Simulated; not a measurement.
BaTiO3 with two functionals, x(Zr) = 0.5, 10 atoms, P4/mmm

The reference is BaTiO₃ in the cubic perovskite structure (space group Pm-3m, No. 221; a = 4.0192 Å).

(Cell as relaxed with PBE.)

Levels (PAW): PBE (420 eV, no spin-orbit coupling); r2SCAN (500 eV, no spin-orbit coupling).

Each level relaxes its own structure.

```
base                      PBE    r2SCAN
-------------------  --------  --------
volume per atom      12.99 Å³  12.74 Å³
lattice parameter a   4.019 Å   3.994 Å
band gap              1.78 eV   2.17 eV
```

Perturbation: a fraction x = 0.5 of the Ti sites is given to Zr, ordered in a cell of 10 atoms (starting symmetry P4/mmm) and fully relaxed.

```
quantity                                PBE  r2SCAN
-----------------------------  ------------  ------
shortest interatomic distance       1.955 Å     [?]
mixing energy                  +13 meV/atom     [?]
band gap                            1.82 eV     [?]
```

**Question.** Predict the r2SCAN column.

**Answer.** 
- shortest interatomic distance, r2SCAN: 1.942 Å
- mixing energy, r2SCAN: +14 meV/atom
- band gap, r2SCAN: 2.22 eV

PBE's shortest interatomic distance lies 0.013 Å above r2SCAN's (0.7 %); PBE's mixing energy lies 1 meV/atom below r2SCAN's; PBE's band gap lies 0.40 eV below r2SCAN's. Neither level is exact; r2SCAN is the comparison here, not a measurement.

These are small ordered cells, not random alloys; other orderings at the same x differ. Whether these cells are dynamically stable was not tested. The final runs are not spin-polarised. Many cubic perovskites are stable only at high temperature; tilts and polar distortions were not tested. This is not the structure that BaTiO3 has at room temperature and ambient pressure.
